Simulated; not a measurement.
Start from GaAs in the zinc blende structure (space group F-43m, No. 216; a = 5.659 Å).

Levels (PAW): PBEsol (420 eV, no spin-orbit coupling); r2SCAN (500 eV, no SOC).

Its gap is 0.42 eV with PBEsol and 0.99 eV with r2SCAN.

It is then changed as follows: every Ga is replaced by Al; the structure is relaxed again.

With PBEsol the gap becomes 1.34 eV.

### Question
If the r2SCAN correction stayed the same, what would the r2SCAN gap be, and what does the r2SCAN run give?

### Answer
A rigid correction of +0.57 eV gives 1.91 eV. The r2SCAN run gives 1.81 eV, so the correction itself changes by -0.10 eV.

Single points use the geometry relaxed with PBEsol. Whether these cells are dynamically stable was not tested.
